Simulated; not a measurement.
## PbO2: pressure series

The parent structure is PbO2 in the rutile structure (space group P4_2/mnm, No. 136; a = 5.082 Å, c = 3.444 Å).

Cell and atoms are relaxed at each pressure.

Computed with PBE/PAW, scalar-relativistic without spin-orbit coupling.

```csv
pressure (GPa),volume per atom (Å³/atom)
-2,15.118
0,14.821
0.9,14.699
2.1,14.548
4.5,14.273
9,13.833
15,?
22.5,12.862
30,12.456
```

Q: Fit the third-order Birch–Murnaghan form P(V) = (3B₀/2)[(V₀/V)^(7/3) − (V₀/V)^(5/3)]·[1 + (3/4)(B₀′ − 4)((V₀/V)^(2/3) − 1)] (squares taken in P) to the rows shown and predict the withheld row.

A: Least squares on the printed values gives V₀ = 14.821 Å³/atom, B₀ = 108 GPa, B₀′ = 5.4; this predicts 13.349 Å³/atom, and the run gives 13.351 Å³/atom, 0.002 higher.

Load acts through the strain it causes; cell and atoms are relaxed under it. Whether these cells are dynamically stable was not tested. Competing high-pressure phases were not computed. The final runs are not spin-polarised.
